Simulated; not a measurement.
A structure of Re-slab on WS2 (a run towards one local minimum of the spacing) (WS2 trigonal-prismatic (1H); with S of the lower layer towards Re of the upper; layers strained to one cell) off equilibrium:

```
CELL_PARAMETERS angstrom
      8.35888     0.00000     0.00000
     -4.17944     7.23900     0.00000
      0.00000     0.00000    30.71500
ATOMIC_POSITIONS crystal
  S  0.23810 0.04762 0.29302
  S  0.38095 0.47619 0.29302
  S  0.52381 0.90476 0.29302
  S  0.66667 0.33333 0.29302
  S  0.80952 0.76190 0.29302
  S  0.95238 0.19048 0.29302
  S  0.09524 0.61905 0.29302
  W  0.19048 0.23810 0.34413
  W  0.33333 0.66667 0.34413
  W  0.47619 0.09524 0.34413
  W  0.61905 0.52381 0.34413
  W  0.76190 0.95238 0.34413
  W  0.90476 0.38095 0.34413
  W  0.04762 0.80952 0.34413
  S  0.23810 0.04762 0.39525
  S  0.38095 0.47619 0.39525
  S  0.52381 0.90476 0.39525
  S  0.66667 0.33333 0.39525
  S  0.80952 0.76190 0.39525
  S  0.95238 0.19048 0.39525
  S  0.09524 0.61905 0.39525
  Re 0.88889 0.77778 0.48966
  Re 0.88889 0.11111 0.48966
  Re 0.88889 0.44444 0.48966
  Re 0.22222 0.77778 0.48966
  Re 0.22222 0.11111 0.48966
  Re 0.22222 0.44444 0.48966
  Re 0.55556 0.77778 0.48966
  Re 0.55556 0.11111 0.48966
  Re 0.55556 0.44444 0.48966
  Re 0.77778 0.88889 0.56210
  Re 0.77778 0.22222 0.56210
  Re 0.77778 0.55556 0.56210
  Re 0.11111 0.88889 0.56210
  Re 0.11111 0.22222 0.56210
  Re 0.11111 0.55556 0.56210
  Re 0.44444 0.88889 0.56210
  Re 0.44444 0.22222 0.56210
  Re 0.44445 0.55556 0.56210
  Re 0.88889 0.77778 0.63454
  Re 0.88889 0.11111 0.63454
  Re 0.88889 0.44444 0.63454
  Re 0.22222 0.77778 0.63454
  Re 0.22222 0.11111 0.63454
  Re 0.22222 0.44444 0.63454
  Re 0.55556 0.77778 0.63454
  Re 0.55556 0.11111 0.63454
  Re 0.55556 0.44444 0.63454
  Re 0.77778 0.88889 0.70698
  Re 0.77778 0.22222 0.70698
  Re 0.77778 0.55556 0.70698
  Re 0.11111 0.88889 0.70698
  Re 0.11111 0.22222 0.70698
  Re 0.11111 0.55556 0.70698
  Re 0.44444 0.88889 0.70698
  Re 0.44444 0.22222 0.70698
  Re 0.44445 0.55556 0.70698
```

Method: PBE+D3(BJ) (plane waves to 420 eV, PAW). No spin–orbit coupling. Its k-point mesh 5×5×1, Fermi–Dirac width 0.05 eV. A dipole correction is on.

Q: What forces act on the atoms (eV/Å, in the order given)?

A: 
```tsv
atom	Fx	Fy	Fz
S1	0.015	0.003	-0.144
S2	-0.003	0.018	-0.169
S3	-0.014	-0.012	-0.169
S4	0.000	0.000	-0.184
S5	-0.005	-0.014	-0.144
S6	-0.010	0.011	-0.144
S7	0.017	-0.007	-0.169
W8	-0.008	0.008	-0.084
W9	0.000	0.000	-0.116
W10	-0.034	0.029	0.058
W11	0.042	0.015	0.058
W12	-0.002	-0.011	-0.084
W13	-0.008	-0.044	0.058
W14	0.011	0.003	-0.084
S15	-0.221	0.171	0.777
S16	-0.280	-0.093	0.579
S17	0.221	-0.196	0.579
S18	0.000	0.000	0.511
S19	0.258	0.106	0.777
S20	-0.037	-0.277	0.777
S21	0.059	0.289	0.579
Re22	-0.328	-0.130	0.720
Re23	0.051	0.349	0.720
Re24	0.001	0.044	1.584
Re25	0.004	-0.284	1.296
Re26	0.277	-0.218	0.720
Re27	0.243	0.145	1.296
Re28	-0.248	0.138	1.296
Re29	0.038	-0.023	1.584
Re30	-0.039	-0.021	1.584
Re31	0.036	-0.014	-1.713
Re32	-0.020	-0.017	-1.787
Re33	0.025	-0.009	-1.787
Re34	-0.006	0.038	-1.713
Re35	-0.030	-0.025	-1.713
Re36	-0.032	-0.012	-1.810
Re37	0.005	0.034	-1.810
Re38	-0.004	0.026	-1.787
Re39	0.027	-0.021	-1.810
Re40	0.002	0.009	1.625
Re41	0.007	-0.007	1.625
Re42	0.014	0.009	1.613
Re43	0.006	-0.009	1.627
Re44	-0.009	-0.003	1.625
Re45	0.004	0.009	1.627
Re46	-0.010	-0.001	1.627
Re47	0.001	-0.017	1.613
Re48	-0.015	0.007	1.613
Re49	-0.004	0.000	-1.422
Re50	-0.001	-0.004	-1.411
Re51	0.004	0.001	-1.411
Re52	0.002	-0.003	-1.422
Re53	0.002	0.003	-1.422
Re54	0.005	0.000	-1.408
Re55	-0.002	-0.005	-1.408
Re56	-0.003	0.003	-1.411
Re57	-0.003	0.004	-1.408
```
